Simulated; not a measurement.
Worked calculations on one periodic cell of amorphous Si30N42Be3: Si30N42Be3, 75 atoms, volume 828.5 Å³, made by a melt-quench on the CHGNet potential and relaxed with DFT. N atoms were pushed apart under 1.9 Å during the dynamics, to hinder bonds among them. It is a model cell: composition and starting density were chosen by hand, and all elements were melted together. Cycles of charging were run to anneal it. Method: PBE, scalar-relativistic without spin-orbit coupling (plane waves to 420 eV, PAW). Sampling: a 2×2×2 Γ-centred mesh; Fermi-Dirac width 0.02 eV; no spin polarisation. Its volume was relaxed, its shape was free, and it stands at a mean pressure of 0.1 GPa with stress components up to 0.2 GPa; the relaxation ran on the zone centre alone. Its density went from a set 2.94 to 2.92 g/cm³. The cell is small and was quenched far faster than a real film, so it is one sample of the glass.

Problem. Count formal charges (Si +4, N -3, Be +2). What does the count lead one to expect at the Fermi level, and what does the calculation give?

Solution. 30 × (+4) + 42 × (-3) + 3 × (+2) = 0. The charges balance, so the anion-derived valence states can be full and a gap can open. On this mesh the highest filled and lowest empty level lie 2.50 eV apart, the PBE gap of this cell, with a localised state at one edge or both.

Four energies for an added electron at PBE on the zone centre alone (charged cells in a uniform background, spin-polarised): neutral at the neutral geometry -35535.462 eV; charged at the neutral geometry -35525.497 eV; charged and relaxed -35525.749 eV; neutral at the charged geometry -35534.528 eV.

Problem. Find the two relaxation energies and their sum, the reorganisation energy.

Solution. On charging: -35525.497 − (-35525.749) = 0.252 eV. On discharging: -35534.528 − (-35535.462) = 0.934 eV. The sum is 1.186 eV. The carrier's level spreads over 6 of the 75 atoms' worth, so it counts as localised, most on one Si atom with neighbours N 1.73 Å, N 1.74 Å, N 1.79 Å, N 1.83 Å (neutral geometry). The values are uncorrected: the image energy of a point charge in this cell, 2.84 × 14.40 / (2 × 9.4) = 2.2 eV before screening, is screened by electrons alone at the fixed geometry and by ions too after relaxing, and the carrier can be spread before it relaxes, so each term can be off by up to that value times 1/ε∞, some tenths of an eV. PBE's self-interaction favours spread-out carriers, so a hybrid can localise more.

Four energies for a hole at PBE on the zone centre alone (charged cells in a uniform background, spin-polarised): neutral at the neutral geometry -35535.462 eV; charged at the neutral geometry -35542.714 eV; charged and relaxed -35542.926 eV; neutral at the charged geometry -35534.993 eV.

Problem. Find the two relaxation energies and their sum, the reorganisation energy.

Solution. On charging: -35542.714 − (-35542.926) = 0.212 eV. On discharging: -35534.993 − (-35535.462) = 0.469 eV. The sum is 0.681 eV. The carrier's level spreads over 4 of the 75 atoms' worth, so it counts as localised, most on one N atom with neighbours Si 1.64 Å, Si 1.65 Å (neutral geometry). The values are uncorrected: the image energy of a point charge in this cell, 2.84 × 14.40 / (2 × 9.4) = 2.2 eV before screening, is screened by electrons alone at the fixed geometry and by ions too after relaxing, and the carrier can be spread before it relaxes, so each term can be off by up to that value times 1/ε∞, some tenths of an eV. PBE's self-interaction favours spread-out carriers, so a hybrid can localise more.
